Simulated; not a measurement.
Data:

```
CELL_PARAMETERS angstrom
      7.55274     0.00000     0.00000
      0.00000     8.06886     0.00000
      0.00000     4.03443     2.32928
ATOMIC_POSITIONS crystal
  Ag 0.99902 0.66667 0.00000
  Ag 0.49902 0.33333 0.00000
  I  0.62108 0.66667 0.00000
  I  0.12108 0.33333 0.00000
```

Space group of this cell: P6_3mc, wurtzite. The cell is taken as given.

Transport runs along the normal of the first two printed cell vectors, the (110) plane of the conventional cell.

The gap is the functional's own. No spin-orbit coupling. Mid-gap values are interpolated on the energy grid.

Q: Estimate the band gap and the smallest decay constant κ at mid-gap that r2SCAN returns for this system.

A: Gap 1.87 eV on a 4×14×14 mesh; κ = 0.160 1/Å, at the zone centre.
